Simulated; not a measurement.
The reference is SnO (space group P4/nmm, No. 129; layered, stacked along the Cartesian z axis; relaxed with 0.1 eV smearing).

```
SnO
1.0
    3.76748     0.00000     0.00000
    0.00000     3.76748     0.00000
    0.00000     0.00000     4.55721
Sn O
2 2
Direct
  0.50000   0.00000   0.25376
  0.00000   0.50000   0.74624
  0.00000   0.00000   0.00000
  0.50000   0.50000   0.00000
```

Cartesian axes are those of the cell as printed.

All numbers come from PBEsol-D3(BJ), spin-orbit coupling left out, earlier PAW set.

Before the change:

| Property | Result |
|---|---|
| Shortest interatomic distance | 2.210 Å |

The change: uniaxial strain ε_xx = +3.17 %, all other strain components held at zero, atoms relaxed at fixed cell.

What happens to the shortest interatomic distance?

The shortest interatomic distance grows by 0.004 Å, from 2.210 Å to 2.214 Å.

What happens to the energy relative to the base?

The energy rises by 5.1 meV/atom.

Estimate the effect on the stress.

The stress (xx, yy, zz, yz, xz, xy; compression positive) is (-3.1, -2.6, -0.6, 0.0, 0.0, 0.0) GPa.

Estimate the effect on the largest internal atomic displacement.

The largest internal atomic displacement comes out as 0.027 Å.

No phonon test of stability was made. All final runs are without spin polarisation.
